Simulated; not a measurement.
## BeS (model structure, started from the PtS type, P4₂/mmc, No. 131, 4 atoms in the cell): properties by level of theory

| level (code) | equilibrium lattice constant a (Å) | c axis length (Å) | enthalpy of formation (eV/atom) |
|---|---|---|---|
| PBE | 3.291 | 5.915 | -0.279 |
| PBEsol | 3.257 | 5.862 | -0.313 |
| PBE-D3(BJ) | 3.239 | 5.855 | -0.266 |

The program's density-functional and Hartree–Fock values are scalar-relativistic unless marked +SOC, with PAW data made under PBE.

The computed numbers hold no vibrational or temperature effects.

A model structure was made by putting elements into a prototype or built by hand; it is no filed structure, need not be a known phase, and can be a saddle point held by its symmetry.

The program is a code for electronic structure.
